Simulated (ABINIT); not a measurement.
ABINIT run on a sheet of TiS2 (3 atoms in the cell): self-consistent single point.

Method of the run: PBE, norm-conserving pseudopotentials (PseudoDojo nc-sr-05 PBE standard) (plane waves; ABINIT).

```yaml
crystal:
  lattice:
    - [3.42375, 0.00000, 0.00000]
    - [-1.71187, 2.96505, 0.00000]
    - [0.00000, 0.00000, 16.78371]
  atoms:
    - { symbol: Ti, position: [0.99754, 0.99573, 0.50225] }
    - { symbol: S, position: [0.33380, 0.66061, 0.58227] }
    - { symbol: S, position: [0.66866, 0.34366, 0.41548] }
```

Reference input (self-consistent single point, DFT, PBE, plane waves, norm-conserving pseudopotentials (PseudoDojo nc-sr-05 PBE standard)): pseudos = [Ti.upf, S.upf]; ecut = 1143 eV; occopt = 7; tsmear = 0.136 eV; ngkpt = 8 8 1; nshiftk = 1; shiftk = 0 0 0; potentials = PseudoDojo nc-sr-05 PBE standard; nband = 17; kptopt = 1; nstep = 100; tolvrs = 1e-08. This run's input differs from it in these lines:

```diff
@@ -22,3 +22,3 @@
 kptopt 1
-ngkpt 8 8 1
+ngkpt 6 6 1
 nshiftk 1
```

Output, abridged:

```
--- !BeginCycle
solver: {iscf: 7, nstep: 100, nline: 4, wfoptalg: 0, }
tolerances: {tolvrs: 1.00E-08, }
...

     iter   Etot(hartree)      deltaE(h)  residm     vres2
 ETOT  1  -81.062796891260    -8.106E+01 9.308E-02 2.121E+03
 ETOT  2  -69.966906296926     1.110E+01 7.723E-02 1.735E+05
 ETOT  3  -81.484391316393    -1.152E+01 1.440E-02 4.667E+02
 ETOT  4  -81.492174206533    -7.783E-03 2.352E-02 4.839E+02
 ETOT  5  -81.492981674862    -8.075E-04 6.471E-03 3.893E+02
   [... 49 lines left out ...]
 ETOT 55  -81.504100976651    -1.873E-11 6.894E-14 7.360E-08
 ETOT 56  -81.504100976653    -2.089E-12 1.068E-14 3.163E-08
 ETOT 57  -81.504100976643     1.025E-11 2.718E-15 1.474E-08
 ETOT 58  -81.504100976642     7.816E-13 1.162E-15 4.931E-09
 At SCF step   58       vres2   =  4.93E-09 < tolvrs=  1.00E-08 =>converged.

 Cartesian components of stress tensor (hartree/bohr^3)
  sigma(1 1)= -4.10351567E-06  sigma(3 2)= -1.29261178E-05
  sigma(2 2)= -1.14640794E-05  sigma(3 1)=  6.65678688E-06
  sigma(3 3)= -1.82900554E-05  sigma(2 1)= -2.22766166E-06

 ----iterations are completed or convergence reached----

 reduced coordinates (array xred) for    3 atoms
      -0.002464000011     -0.004269999997      0.502249999997
       0.333801000009      0.660607999992      0.582272000000
       0.668662999986      0.343662999987      0.415479000003
 cartesian forces (eV/Angstrom) at end:
    1      0.02289789423637    -0.04450299143204    -0.77473050850230
    2     -0.08631313532820     0.16762395546463     0.60837518776980
   [... lines left out ...]
 Fermi (or HOMO) energy (hartree) =  -0.07160   Average Vxc (hartree)=  -0.14825
   [... lines left out ...]
total_energy        : -8.15041009766419E+01
total_energy_eV     : -2.21783937783960E+03
band_energy         : -1.65353092862386E+01
...

-Cartesian components of stress tensor (GPa)         [Pressure=  3.3204E-01 GPa]
- sigma(1 1)= -1.20729579E-01  sigma(3 2)= -3.80299451E-01
- sigma(2 2)= -3.37284804E-01  sigma(3 1)=  1.95849399E-01
- sigma(3 3)= -5.38111917E-01  sigma(2 1)= -6.55400577E-02

 Calculation completed.
```

The run converged in 58 iterations. Against the reference run the free energy rises by 6.1 meV/atom and the largest force moves little (0.775 to 0.776 eV/Å).

The starting cell was generated: these elements placed on a structure prototype, without a prior relaxation; it need not be a known phase or ordering of this composition. Its atoms were displaced at random. Spin polarisation is off, so a magnetic state, if there is one, cannot be reached.

Cost on one core of a shared machine: roughly 7 min.
